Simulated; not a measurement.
Base system: HfB$_{2}$ (space group P6/mmm, No. 191; a = 3.1457 Å, c = 3.4863 Å; relaxed with 0.1 eV smearing). Axes: x lies along a and z along c of the hexagonal cell.

All numbers come from PBE/PAW, no spin-orbit coupling.

Base values:

```
Quantity                        Result
-----------------------------  -------
Pressure                       0.0 GPa
Shortest interatomic distance  1.816 Å
Band gap                          zero
```

It is then changed as follows: the cell is stretched by 1.50 % along x with no lateral relaxation, atoms relaxed at fixed cell.

Task: Estimate the effect on the energy relative to the base, pressure, shortest interatomic distance and band gap.

Result: The energy grows by 4.0 meV/atom; the pressure (mean of the normal stresses, compression positive) goes from zero to -3.7 GPa; the shortest interatomic distance stays essentially unchanged (1.816 Å against 1.814 Å); the band gap remains zero.

The cells carry an imposed strain or load. Whether these cells are dynamically stable was not tested. All final runs are without spin polarisation.
